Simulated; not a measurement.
Bader charge (e) of the atoms of the slab's upper half, from the top down, for a constructed model of the (111) surface of fcc Ir, a pseudomorphic layer of Mo in the other hollow (bottom of the slab: a bare face, its two planes held).

Method: PBE (plane waves to 420 eV, PAW).

Set-up: 7 atoms, 13.8 Å thick at the start with caps and adatoms (thin: gaps and levels are the slab's own); mesh 16x16x1; 0.1 eV smearing; dipole correction on; 2 atoms held, the rest relaxed; start symmetry kept, larger cells not searched; no spin, no spin-orbit, no U. In PBE it is, or lies within 0.01 eV a 1x1 cell of, the lowest of the 2 structures of its composition computed so far; subsurface sites and larger cells were not tried.

Problem. The atoms and their depths (Å) are Mo7 0.00, Ir6 2.15, Ir5 4.45, Ir4 6.68. Give the Bader charge (e) of each.

Solution. Mo7 0.31, Ir6 -0.29, Ir5 -0.03, Ir4 0.01.
